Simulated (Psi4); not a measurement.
Psi4 1.11, WB97X/def2-svp: Cu(SMe)(OH2) (C[S][Cu]<-[OH2]), 9 atoms. The geometry is a generated start, not checked to be a minimum at this level.

```yaml
task: energy
method: wb97x
basis: def2-svp
memory: 3 GB
maxiter: 100
keys_of_the_molecule_block: symmetry c1
scf_type: df (default)
e_convergence: 1e-06 (default)
d_convergence: 1e-06 (default)
dft_radial_points: 75 (default)
dft_spherical_points: 302 (default)
basis_functions: 102
grid_points: 195731
```

```xyz
9

Cu     0.7692     0.4311     0.5656
S      0.6470    -0.2623    -1.4464
C     -1.1218    -0.6810    -1.6379
H     -1.3826    -1.4968    -0.9691
H     -1.2617    -0.9920    -2.6692
H     -1.7362     0.1906    -1.4288
O      1.0483     1.0512     2.3568
H      1.9026     1.5031     2.3253
H      1.1353     0.2560     2.9037
```

Charge 0 and multiplicity 1 are set for this test and not shown to be the ground state.

With the defaults (diis = true, scf_initial_accelerator = adiis, damping_percentage = 0, level_shift = 0, level_shift_cutoff = 0.01, guess = auto, which took SAD, diis_max_vecs = 10) it converges in 11 SCF iterations. One run each on 2 threads, with these changes:
- damping_percentage = 20
- diis = false, scf_initial_accelerator = none, damping_percentage = 60
- diis_max_vecs = 20
- guess = sap
- guess = huckel
- level_shift = 0.1, level_shift_cutoff = 0.001
- guess = sadno
- level_shift = 0.5, level_shift_cutoff = 0.001
- guess = modhuckel

Problem. Which runs fail or end elsewhere than the default run?

Solution. No convergence: diis = false, scf_initial_accelerator = none, damping_percentage = 60 (the run ends without SCF convergence in 100 iterations). The rest reach the solution of the defaults.

```tsv
setting	SCF iterations	end
the defaults	11	same solution
level_shift = 0.1, level_shift_cutoff = 0.001	11	same solution
guess = sap	11	same solution
guess = huckel	11	same solution
diis_max_vecs = 20	11	same solution
guess = sadno	12	same solution
guess = modhuckel	12	same solution
level_shift = 0.5, level_shift_cutoff = 0.001	15	same solution
damping_percentage = 20	21	same solution
diis = false, scf_initial_accelerator = none, damping_percentage = 60	100	no convergence
```

1 further run of the study ended by our limits or in an error and is left out.
